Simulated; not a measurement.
Take WC (space group P-6m2, No. 187; a = 2.922 Å, c = 2.846 Å; relaxed with 0.1 eV smearing) as the base. Axes: x lies along a and z along c of the hexagonal cell.

All numbers come from PBE (PAW; 420 eV plane waves; no SOC).

Modification: uniaxial strain ε_xx = +2.00 %, all other strain components held at zero, atoms relaxed at fixed cell.

Predict the stress tensor and what it implies for the stiffness.

Stress of the strained cell less that of the base (GPa, compression positive):
```
  -13.0     0.0     0.0
    0.0    -4.3     0.0
    0.0     0.0    -3.2
```

Then −Δσ_ii/ε with ε = 0.0200 gives secant stiffness values (nonlinear terms included at this strain): C11 ≈ 650 GPa, C12 ≈ 217 GPa and C13 ≈ 162 GPa.

As a check, the harmonic strain energy −½ V₀ Δσ:ε is 8.5 meV/atom; the computed energy rise is 8.8 meV/atom.

Stability against distortions was not tested. The final runs are not spin-polarised.
